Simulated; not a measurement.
Start of a relaxation of (InAs)5/(CdS)1 wurtzite (10-10) superlattice on InAs (InAs held in this type, which need not be the stable form):

```xyz
24
Lattice="4.3678 0.0000 0.0000 0.0000 7.1717 0.0000 0.0000 0.0000 22.4453" Properties=species:S:1:pos:R:3 pbc="T T T"
In     0.0000     0.0000     0.0000
As     0.0000     2.6966     0.0000
In     2.1839     3.5859     1.2600
As     2.1839     6.2824     1.2600
In     2.1839     0.0000     3.7801
As     2.1839     2.6966     3.7801
In     0.0000     3.5859     5.0401
As     0.0000     6.2824     5.0401
In     0.0000     0.0000     7.5602
As     0.0000     2.6966     7.5602
In     2.1839     3.5859     8.8202
As     2.1839     6.2824     8.8202
In     2.1839     0.0000    11.3403
As     2.1839     2.6966    11.3403
In     0.0000     3.5859    12.6003
As     0.0000     6.2824    12.6003
In     0.0000     0.0000    15.1204
As     0.0000     2.6966    15.1204
In     2.1839     3.5859    16.3804
As     2.1839     6.2824    16.3804
Cd     2.1839     0.0000    18.8220
S      2.1839     2.6966    18.8220
Cd     0.0000     3.5859    20.0037
S      0.0000     6.2824    20.0037
```

All values below come from PBE (plane waves to 420 eV, PAW). Scalar-relativistic, without spin–orbit coupling. Its k-point mesh 7×5×2, Fermi–Dirac width 0.01 eV.

Held fixed: cell quantities a, b, angles; free forces relaxed under 0.02 eV/Å.

Task: What does it relax into, and how much energy is released?

Result: The energy falls by 0.058 eV, and the end has space group Pmn2_1, which the start had and the run cannot lower.

```xyz
24
Lattice="4.3678 0.0000 0.0000 0.0000 7.1717 0.0000 0.0000 0.0000 22.4024" Properties=species:S:1:pos:R:3 pbc="T T T"
In     0.0000     0.0392     0.0344
As     0.0000     2.7056    -0.0226
In     2.1839     3.5289     1.2646
As     2.1839     6.2292     1.2239
In     2.1839    -0.0286     3.7464
As     2.1839     2.6562     3.7901
In     0.0000     3.5549     5.0428
As     0.0000     6.2411     5.0076
In     0.0000    -0.0291     7.5279
As     0.0000     2.6565     7.5621
In     2.1839     3.5568     8.8212
As     2.1839     6.2423     8.7870
In     2.1839    -0.0310    11.3063
As     2.1839     2.6552    11.3415
In     0.0000     3.5572    12.6027
As     0.0000     6.2420    12.5590
In     0.0000    -0.0569    15.0845
As     0.0000     2.6433    15.1252
In     2.1839     3.6250    16.3147
As     2.1839     6.2915    16.3718
Cd     2.1839     0.1560    18.8091
S      2.1839     2.8131    18.7646
Cd     0.0000     3.7418    19.9424
S      0.0000     6.3990    19.9869
```
